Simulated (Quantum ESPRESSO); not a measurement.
Troubleshooting Quantum ESPRESSO: a failed run on Nb5Sb4 (C2/m, 9 atoms in the cell). The aim is a self-consistent single point with DFT, LDA (PZ), plane waves, GBRV 1.5 ultrasoft (LDA) pseudopotentials.

Cell that was meant: a = 7.5781 Å, b = 7.5781 Å, c = 10.3996 Å, α = 133.32°, β = 133.32°, γ = 27.36°.

Part of the input:

```fortran
  calculation = 'scf'
  prefix = 'Nb5Sb4'
  outdir = './out'
  pseudo_dir = './pseudo'
  tprnfor = .true.
  tstress = .true.
/
```

Output, abridged:

```
 %%%%%%%%%%%%%%%%%%%%%%%%%%%%%%%%%%%%%%%%%%%%%%%%%%%%%%%%%%%%%%%%%%%%%%%%%%%%%%
     Error in routine readpp (1):
     file ./pseudo/nb_lda_v1.uspp.F.UPF not found
 %%%%%%%%%%%%%%%%%%%%%%%%%%%%%%%%%%%%%%%%%%%%%%%%%%%%%%%%%%%%%%%%%%%%%%%%%%%%%%

     stopping ...
```

Question: From the messages shown, name the fault and mend the input.

Answer: The fault is a wrong folder for the potentials. The files are not in the folder that the input names. To fix it, correct the folder. The program stopped before any SCF iteration.

An input that runs soundly differs in these lines (not the only fix; some lines may just follow from the change or write a value another way):
```diff
-  pseudo_dir = './pseudo'
+  pseudo_dir = './'
```

With that input, the run converged in 14 iterations: free energy E − TS -18081.2037 eV; Fermi level (on the code's own zero) 14.56 eV; pressure -7.08 GPa; largest force (vector length) 0.261 eV/Å (DFT, LDA (PZ), plane waves, GBRV 1.5 ultrasoft (LDA) pseudopotentials).

On the sound input: the starting cell comes from a database of computed structures (which also holds hypothetical and non-ambient phases and stackings), without a prior relaxation at this level. Spin polarisation is off. With a pressure of about -7 GPa the cell is away from its equilibrium volume at this level.
